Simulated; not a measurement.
Cells marked so need not be the phases stable at ambient conditions, and some may be hypothetical.

The gap is the functional's own. No spin-orbit coupling. Mid-gap values are interpolated on the energy grid.

A. Sr$_{2}$H$_{6}$Os (Fm-3m, not sure to be the ambient phase, 9 atoms a cell, 12.3 Å³ an atom), along the normal of (110)
B. BN (P6_3/mmc, layered with boron above boron, not the ambient stacking of boron above nitrogen, 4 atoms a cell, 9.1 Å³ an atom), along the normal of (110)
C. SiOs (P2_13, not sure to be the ambient phase, 8 atoms a cell, 13.5 Å³ an atom), along the normal of (001)
D. TaAgO3 (R-3c, not sure to be the ambient phase, 10 atoms a cell, 12.5 Å³ an atom, -7 GPa at this level), along the normal of (101)

**Question.** Rank these by mid-gap decay constant of the slowest evanescent state (highest first), as r2SCAN gives it.

**Answer.** A (0.39 1/Å), B (0.33 1/Å), D (0.26 1/Å), C (0.19 1/Å)
